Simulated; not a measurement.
Consider this model of amorphous Si$_{36}$O$_{75}$H$_{6}$. The frame is taken from the quench, at a set temperature of 300 K (mean kinetic temperature of the stretch 335 K), run with the CHGNet potential and a short-range wall. O atoms were pushed apart under 1.9 Å during the dynamics, to hinder bonds among them. The volume is set by the preparation, not predicted. It is a model cell: composition and starting density were chosen by hand, and all elements were melted together. The stretch lasted under a few ps.

```xyz
117
Lattice="12.0197 0.0000 0.0000 0.0000 12.0197 0.0000 0.0000 0.0000 12.0197" Properties=species:S:1:pos:R:3 pbc="T T T"
Si     2.8551     1.4090     5.4721
Si    10.8007     1.2741    11.8901
Si     6.5317     6.7761    11.1388
Si     9.0584    10.8459     0.5579
Si     9.4333     8.6955     6.8624
Si     5.3650     1.5509     1.1433
Si     0.7080     2.0808     1.7062
Si     8.6961     4.9333     4.6904
Si     0.6001     4.3134     8.4533
Si    10.7584     8.3025     1.3399
Si    10.6650     1.8608     9.0033
Si     6.8690     0.7395     3.8234
Si     2.3015     5.6056    10.3364
Si     8.2996     7.0428     8.8435
Si     4.8165     9.4218    10.8984
Si    10.2653     5.9517     7.1449
Si     3.7614     0.4755     8.1909
Si     3.7861     5.4951     4.3588
Si     1.5833     7.4278     0.9528
Si     9.5641    11.6802     7.1281
Si     7.1992     2.7274     6.0005
Si     9.4690     6.4454    11.3160
Si     1.1629     4.8421     2.7479
Si     8.8506     7.8657     3.8257
Si     6.7802     0.7959     8.1351
Si     5.9761     3.9416    11.5458
Si     9.5115     1.2050     5.0682
Si     2.4513     9.9616     9.4040
Si     3.7739     9.5635     1.6763
Si     3.0872     0.3665     2.6685
Si     3.3927     4.2107     6.8755
Si     6.8069    10.0651     2.7571
Si    10.7991     3.3135     3.5681
Si     3.9569     3.2729     9.4900
Si     6.7776    11.8086    10.7679
Si     9.0712     3.5470    10.8065
O      3.3410     0.3918     6.6372
O      0.3265     1.5057     0.2451
O      2.9273     4.0775    10.5403
O      9.9169    10.1023     7.5446
O     10.7458     2.2570     4.8496
O      7.5718     3.6556    11.3639
O     11.1257     2.3295     2.3296
O      8.1675    11.0388    11.1945
O     10.6346     7.5916     7.1168
O      9.9609     0.1640     0.8145
O      7.2240     0.7828     9.6442
O      5.7254     8.1769    11.3196
O      1.5099    10.1044    10.7738
O     11.5878     5.2238     7.5683
O      0.8169     5.2866     9.8251
O      9.8790     4.9403    10.8334
O      9.0858     8.5924     5.2600
O      1.1994     1.2210     5.4852
O     10.4652     6.9031     0.4102
O      4.4006     4.1457     8.1377
O      7.9222    11.8696     7.3540
O      8.7026     2.1931     6.0701
O      3.7042     5.5360     5.9863
O      1.5448     0.9108     2.4424
O      3.2293     6.3702     9.2503
O      1.4871     3.5124     1.7539
O      3.8798     1.0781     1.4164
O      9.4012     2.8582     9.3392
O      3.0741    10.7939     2.5143
O      6.6369     2.2770     7.5273
O     11.8465     4.5384     3.6212
O      1.1317     6.2243     1.8957
O      8.9921     5.7866     8.1343
O      9.4263     7.4108     9.9850
O      6.2036     1.2107     2.4385
O      6.8152     6.7432     9.5024
O      5.3142     9.4794     2.2935
O      3.7836     8.9363     9.7276
O      3.6499     0.8819     4.0883
O      6.7024    11.1799     4.0198
O     10.9045     0.8340    10.2958
O      7.3445     4.2783     5.5042
O      5.4963     3.2171     0.9039
O      0.3920     8.4942     1.0192
O      2.9778    11.3883     9.0039
O      5.5633     5.5338    11.5880
O      7.5932     8.7096     3.2458
O      9.9022     5.3973     5.6414
O      2.3579     4.9273     3.7465
O      9.3080     4.0050     3.4390
O      8.3239     6.3421     3.9269
O     10.4488     0.8384     7.7689
O      7.8408    10.8288     1.6532
O      6.2017     1.8575     4.9121
O     10.0091    11.7741     5.5507
O      3.4442     2.8886     5.8371
O      5.3396     3.0623    10.3344
O      4.9494     4.5263     3.6429
O      2.8249     8.2527     1.6611
O      2.1139     6.6991    11.5795
O      3.4828     1.8618     9.0428
O      4.1018     7.0618     4.0850
O      5.3583    11.9916     8.0812
O      7.9489     6.5238    11.9436
O     11.9755     2.8705     8.8030
O      8.5220     0.9036     3.8454
O      9.9498     9.4957     0.5450
O      4.0135    10.0706     0.1115
O      5.7419    10.5734    10.3063
O      8.1147     8.1644     7.7274
O      1.6132     9.2103     8.2303
O      6.0542     0.5652    11.9891
O      9.8951     2.5877    11.9097
O      1.9032     4.0369     7.5372
O     10.2155     8.0711     2.8665
H      3.4539     7.2755     9.4427
H      0.6455     2.0274     5.3193
H      3.9468     7.2780     3.1515
H      5.1104     3.8024     4.2937
H      0.6940     9.0450     8.4596
H      1.0757    10.9079    11.0828
```

Level of theory: PBE, scalar-relativistic without spin-orbit coupling (plane waves to 420 eV, PAW). Sampling: the zone centre alone; Fermi-Dirac width 0.02 eV; no spin polarisation.

Q: What static pressure (without the ions' kinetic part) does the frame have on this sampling and cutoff?

A: 0.97 GPa

Q: List the forces that the calculation returns.

A: 
| atom | Fx | Fy | Fz |
|---|---|---|---|
| Si1 | -0.21 | -0.58 | -0.01 |
| Si2 | -1.77 | -1.17 | -0.70 |
| Si3 | -0.23 | 0.11 | -0.66 |
| Si4 | -1.62 | 1.00 | -0.48 |
| Si5 | 0.01 | -0.69 | -0.15 |
| Si6 | 1.88 | 0.73 | -1.76 |
| Si7 | -1.05 | 0.16 | 0.91 |
| Si8 | -1.06 | 0.43 | -1.31 |
| Si9 | -1.00 | 1.33 | 0.55 |
| Si10 | 0.35 | -1.19 | -1.94 |
| Si11 | 0.86 | 0.22 | 1.54 |
| Si12 | 0.40 | 1.99 | -0.11 |
| Si13 | 0.66 | 1.07 | 0.80 |
| Si14 | -0.92 | 0.29 | 1.01 |
| Si15 | 0.30 | 0.27 | -0.51 |
| Si16 | 0.18 | 1.28 | -0.70 |
| Si17 | 1.75 | -0.40 | -0.55 |
| Si18 | 0.44 | -0.19 | -1.09 |
| Si19 | 1.27 | -0.76 | -0.85 |
| Si20 | -1.00 | -2.12 | 0.57 |
| Si21 | -1.70 | -1.26 | 0.30 |
| Si22 | -0.76 | -0.03 | -0.91 |
| Si23 | 0.29 | -0.50 | -1.71 |
| Si24 | -0.39 | 1.05 | -0.24 |
| Si25 | -0.38 | -1.87 | -1.92 |
| Si26 | 0.02 | -0.70 | 0.31 |
| Si27 | 0.65 | 1.24 | -1.33 |
| Si28 | -0.93 | -1.75 | 1.23 |
| Si29 | 0.97 | 1.88 | -0.71 |
| Si30 | -1.17 | 1.07 | -1.06 |
| Si31 | -0.66 | -0.59 | -0.30 |
| Si32 | 1.02 | -0.47 | 0.14 |
| Si33 | -1.44 | -0.69 | 0.06 |
| Si34 | 1.48 | 2.94 | 1.11 |
| Si35 | -0.77 | -2.87 | 2.41 |
| Si36 | 1.53 | -1.67 | 0.97 |
| O37 | -0.37 | 0.35 | 0.11 |
| O38 | 0.67 | -0.03 | 0.02 |
| O39 | 0.61 | -0.15 | -0.69 |
| O40 | -0.18 | 0.93 | -0.68 |
| O41 | 1.16 | 0.58 | -0.89 |
| O42 | 0.18 | 0.44 | -0.46 |
| O43 | 2.21 | -0.24 | -0.67 |
| O44 | 0.69 | -0.14 | 0.26 |
| O45 | -0.40 | -0.66 | -0.14 |
| O46 | 1.15 | -0.05 | -0.86 |
| O47 | 0.76 | 1.53 | 0.31 |
| O48 | 0.75 | -1.30 | 1.14 |
| O49 | 0.43 | -0.70 | -0.68 |
| O50 | 1.07 | -1.15 | 0.46 |
| O51 | -1.03 | -1.32 | -1.77 |
| O52 | -0.44 | 0.79 | 0.18 |
| O53 | 0.57 | 0.38 | 0.96 |
| O54 | 0.95 | 1.25 | -0.40 |
| O55 | 1.36 | 1.61 | 2.16 |
| O56 | -0.11 | -0.60 | 0.35 |
| O57 | 0.59 | 0.39 | -0.09 |
| O58 | 0.26 | -0.42 | 0.53 |
| O59 | -0.17 | -1.09 | 0.59 |
| O60 | -0.01 | -0.02 | 0.44 |
| O61 | -0.34 | -1.56 | -0.20 |
| O62 | -0.68 | 0.67 | 0.34 |
| O63 | -1.16 | -0.34 | 0.16 |
| O64 | -0.52 | -0.15 | -0.12 |
| O65 | -0.01 | -1.10 | -0.15 |
| O66 | 0.13 | 1.51 | -1.42 |
| O67 | 0.27 | 0.18 | 0.12 |
| O68 | -0.65 | -1.36 | 1.01 |
| O69 | -0.10 | -1.82 | -0.88 |
| O70 | -0.22 | 0.31 | 0.50 |
| O71 | 1.04 | -0.23 | 1.12 |
| O72 | 1.03 | -0.35 | 0.25 |
| O73 | 0.44 | 0.24 | 0.07 |
| O74 | -1.35 | 1.05 | -0.06 |
| O75 | -0.86 | 0.32 | 0.97 |
| O76 | -1.04 | -1.77 | -0.66 |
| O77 | -0.04 | 0.28 | -0.44 |
| O78 | 0.89 | 0.51 | -0.45 |
| O79 | -0.23 | -1.52 | -0.06 |
| O80 | -2.54 | 0.74 | 0.51 |
| O81 | -0.10 | 0.56 | 0.17 |
| O82 | 0.24 | -0.48 | -0.15 |
| O83 | -0.43 | 0.58 | -0.70 |
| O84 | 0.25 | -0.28 | 1.14 |
| O85 | 1.68 | 0.55 | 1.66 |
| O86 | -0.37 | -0.07 | 1.26 |
| O87 | -0.25 | -0.33 | 0.12 |
| O88 | 0.29 | 0.42 | 0.63 |
| O89 | -1.14 | -1.12 | 1.46 |
| O90 | 1.89 | -0.13 | 0.73 |
| O91 | -0.25 | -0.06 | 0.67 |
| O92 | 0.17 | 0.95 | 0.25 |
| O93 | -0.40 | 0.47 | -0.33 |
| O94 | -0.61 | 0.18 | 1.51 |
| O95 | 0.90 | -0.25 | 0.29 |
| O96 | -0.19 | 0.19 | 0.69 |
| O97 | -0.88 | -2.69 | -1.22 |
| O98 | -0.27 | 0.11 | -0.69 |
| O99 | -0.45 | 1.42 | 0.04 |
| O100 | -0.85 | 0.45 | -0.06 |
| O101 | -0.69 | -0.99 | -0.02 |
| O102 | -0.86 | 0.52 | -0.88 |
| O103 | 0.46 | -0.29 | 0.59 |
| O104 | -0.53 | -0.45 | 1.48 |
| O105 | 1.50 | 1.69 | -0.18 |
| O106 | 0.23 | 1.38 | -1.01 |
| O107 | 0.35 | 0.09 | -0.07 |
| O108 | -0.63 | 1.26 | 0.56 |
| O109 | -1.10 | 1.44 | -0.50 |
| O110 | -0.21 | 0.44 | 0.10 |
| O111 | -0.09 | -0.02 | -0.13 |
| H112 | 0.31 | 1.44 | 0.04 |
| H113 | 0.24 | -0.96 | 0.13 |
| H114 | 0.08 | 0.30 | -0.04 |
| H115 | 0.17 | 0.02 | -0.83 |
| H116 | -0.42 | -0.15 | -0.09 |
| H117 | 0.19 | 0.21 | -0.26 |
(forces in eV/Å)
